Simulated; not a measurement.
```yaml
crystal:
  lattice:
    - [4.01925, 0.00000, 0.00000]
    - [0.00000, 4.01925, 0.00000]
    - [0.00000, 0.00000, 4.01925]
  atoms:
    - { symbol: Ba, position: [0.50000, 0.50000, 0.50000] }
    - { symbol: Ti, position: [0.00000, 0.00000, 0.00000] }
    - { symbol: O, position: [0.50000, 0.00000, 0.00000] }
    - { symbol: O, position: [0.00000, 0.50000, 0.00000] }
    - { symbol: O, position: [0.00000, 0.00000, 0.50000] }
```

Calculation: PBE, rigid bands (plane waves, PAW, scalar-relativistic). Condition of this run: functional PBE, cell relaxed with it. How the cell was made: cell and atoms relaxed with PBE.

Q: Predict the electron conductivity mass (n e² τ/σ) at 300 K, by direction if it differs.

A: 0.71 mₑ.

Q: Predict the hole conductivity mass (n e² τ/σ) at 300 K, by direction if it differs.

A: 2.0 mₑ.

Q: And the band gap?

A: 1.78 eV at this level; semilocal functionals usually fall short of the measured gap.

Rigid bands, one relaxation time for all states, no polarons. Spin-orbit coupling is left out; where it splits the top of the valence band it changes the hole mass and lowers the gap by about a third of the splitting.

BaTiO3 (Pm-3m) is not the form stable at room temperature and pressure; it is a metastable, high-pressure, high- or low-temperature or hypothetical form.
